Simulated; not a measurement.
Step 2 of the relaxation of Ti on the In site in zinc-blende InAs, charge 0: positions (Å) and forces (eV/Å). Computed with PBE, PAW (plane waves to 420 eV). 2×2×2 shifted k-points, spin-polarised from a moment of 1 μB. The relaxation began from host sites, with small random moves. Other starts of this defect can end lower.

```
64
Lattice="12.3714 0.0000 0.0000 0.0000 0.0000 -12.3714 0.0000 12.3714 0.0000" Properties=species:S:1:pos:R:3:forces:R:3 pbc="T T T"
Ti     0.0339    -0.0096    -0.0075   -0.1734    0.2167    0.1539
In     0.0022     3.0873    -3.0793   -0.0327   -0.0600    0.0593
In     3.0956     3.0965    -0.0036   -0.0873   -0.0828    0.0776
In     3.0859    -0.0047    -3.0785   -0.0524   -0.0358    0.0056
As     1.5525     4.6478    -1.5472   -0.0521   -0.0120    0.0166
As     1.5436     1.5470    -4.6343    0.0274    0.0050   -0.0155
As     4.6387     1.5496    -1.5479    0.0405   -0.0200    0.0152
As     4.6436     4.6370    -4.6369   -0.0287    0.0221   -0.0039
In    -0.0001     6.1902    -0.0002    0.0024    0.0149    0.0003
In     0.0070     9.2922    -3.0803    0.0114    0.0463    0.0120
In     3.0915     9.2876    -0.0119   -0.0478    0.0345   -0.0028
In     3.0921     6.1876    -3.0927    0.0261    0.0013   -0.0356
As     1.4779    10.9076    -1.4610    0.1895   -0.1710   -0.1788
As     1.5461     7.7360    -4.6422    0.0148    0.0378    0.0694
As     4.6469     7.7285    -1.5470   -0.0583    0.0565   -0.0250
As     4.6427    10.8309    -4.6436   -0.0663   -0.0371    0.0771
In    -0.0012     0.0064    -6.1842   -0.0107   -0.0077   -0.0082
In     0.0017     3.0914    -9.2913    0.0198   -0.0811   -0.0565
In     3.0927     3.0932    -6.1842   -0.0064   -0.0172    0.0288
In     3.0891     0.0078    -9.2883   -0.0658    0.0392   -0.0213
As     1.5460     4.6384    -7.7359    0.0394   -0.0375   -0.0345
As     1.4949     1.4826   -10.8961    0.0151    0.0219   -0.0260
As     4.6417     1.5425    -7.7262   -0.0304    0.0237   -0.0484
As     4.6412     4.6435   -10.8278   -0.0207   -0.0250    0.0432
In     0.0017     6.1808    -6.1878   -0.0263    0.0199    0.0134
In    -0.0123     9.3034    -9.3013   -0.0022    0.0068   -0.0022
In     3.0921     9.2827    -6.1877   -0.0294    0.0406   -0.0404
In     3.0912     6.1914    -9.2814   -0.0163    0.0225   -0.0186
As     1.5374    10.8317    -7.7375    0.0439   -0.0150    0.0260
As     1.5431     7.7425   -10.8268    0.0147   -0.0236   -0.0068
As     4.6381     7.7329    -7.7299   -0.0035   -0.0028   -0.0079
As     4.6398    10.8238   -10.8202    0.0260   -0.0080   -0.0223
In     6.1838     0.0025     0.0045    0.0091    0.0011    0.0000
In     6.1864     3.0889    -3.0888    0.0140   -0.0081   -0.0403
In     9.2907     3.0809    -0.0079    0.0341   -0.0491   -0.0164
In     9.2993     0.0127    -3.0718   -0.0033    0.0290   -0.0065
As     7.7325     4.6380    -1.5451    0.0488   -0.0461   -0.0079
As     7.7392     1.5471    -4.6411    0.0179   -0.0188    0.0589
As    10.9011     1.4659    -1.4620    0.0142    0.0484   -0.0170
As    10.8243     4.6371    -4.6325   -0.0016   -0.0118    0.0316
In     6.1865     6.1808    -0.0043    0.0168    0.0164    0.0271
In     6.1875     9.2820    -3.0928    0.0175    0.0156   -0.0031
In     9.2843     9.2910     0.0040    0.0563    0.0862    0.0528
In     9.2786     6.1896    -3.0850    0.0064    0.0315   -0.0233
As     7.7324    10.8305    -1.5471   -0.0266    0.0028    0.0030
As     7.7306     7.7344    -4.6388    0.0252   -0.0140   -0.0031
As    10.8258     7.7446    -1.5446    0.0135   -0.0591    0.0005
As    10.8277    10.8299    -4.6337    0.0013   -0.0091   -0.0227
In     6.1889    -0.0044    -6.1862    0.0368    0.0492    0.0132
In     6.1847     3.0949    -9.2739    0.0064   -0.0028   -0.0021
In     9.2810     3.0967    -6.1880    0.0077   -0.0287   -0.0282
In     9.2885    -0.0072    -9.2895    0.0273   -0.0233   -0.0566
As     7.7300     4.6439    -7.7292    0.0194    0.0148   -0.0177
As     7.7302     1.5520   -10.8210   -0.0023   -0.0165   -0.0104
As    10.8253     1.5465    -7.7407    0.0071    0.0285    0.0425
As    10.8225     4.6427   -10.8284    0.0192   -0.0023   -0.0153
In     6.1830     6.1884    -6.1844    0.0089   -0.0059    0.0142
In     6.1858     9.2764    -9.2777   -0.0004    0.0109    0.0000
In     9.2823     9.2794    -6.1856    0.0207   -0.0043    0.0470
In     9.2785     6.1884    -9.2835   -0.0206   -0.0087    0.0149
As     7.7361    10.8234    -7.7284    0.0247   -0.0068   -0.0756
As     7.7303     7.7338   -10.8326    0.0332    0.0209    0.0293
As    10.8276     7.7344    -7.7367   -0.0003    0.0540   -0.0502
As    10.8990    10.9165   -10.9129   -0.0916   -0.0672    0.0172
```

The cell's energy here lies 0.020 eV above the relaxed end, reached after 6 steps.
